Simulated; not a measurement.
**Phonon-limited transport in Li under load (space group P6_3/mmc)**

Consider the following.

```
Li
1.0
    2.70414     0.00000     0.00000
   -1.35207     2.34185     0.00000
    0.00000     0.00000     4.33559
Li
2
Direct
  0.33333   0.66667   0.25000
  0.66667   0.33333   0.75000
```

These are PBEsol, DFPT electron-phonon coupling, linearised Boltzmann equation (plane waves, PAW, scalar-relativistic) values and carry that method's errors. Condition of this run: hydrostatic pressure 10 GPa (the target of the relaxation). How the cell was made: relaxed with this functional, without spin-orbit coupling, then loaded as said.

```
Item                                                                                                                                Value
--------------------------------------------------------------------------------------------------  -------------------------------------
resistivity at 300 K                                                                                   17.6 (x), 17.6 (y), 15.6 (z) μΩ·cm
electron mean free path at 300 K (weighted by the current that each state carries)                                                 5.2 nm
resistivity times mean free path for one path shared by all states (from the Fermi surface's area)  8.2 (x), 8.2 (y), 7.2 (z) ×10⁻¹⁶ Ω·m²
electron-phonon coupling λ                                                                                                           0.64
transport coupling λ_tr                                                                                      0.80 (x), 0.80 (y), 0.84 (z)
logarithmic mean phonon energy                                                                                                     20 meV
density of states at the Fermi level                                                                           0.43 states/(eV·spin·cell)
Drude plasma energy                                                                                          7.0 (x), 7.0 (y), 7.6 (z) eV
```

A metal at this level (no band gap). Only scattering by harmonic phonons is included (no impurities, grain boundaries, electron-electron scattering or thermal expansion). Spin-orbit coupling is left out. The squared frequency of the phonon mode least converged on the k mesh is uncertain by about 15 %. Halving the electron mesh (36x36x20) moves the resistivity by up to 1 % at 300 K, the mean free path by up to 6 %, the coupling by up to 1 %. Smearing 0.20 eV; phonons on a 6x6x3 q mesh, which this run doesn't test and which matters most at low temperature.

Li under load (space group P6_3/mmc) is not the form stable at room temperature and pressure; it is a metastable, high-pressure, high- or low-temperature or hypothetical form.
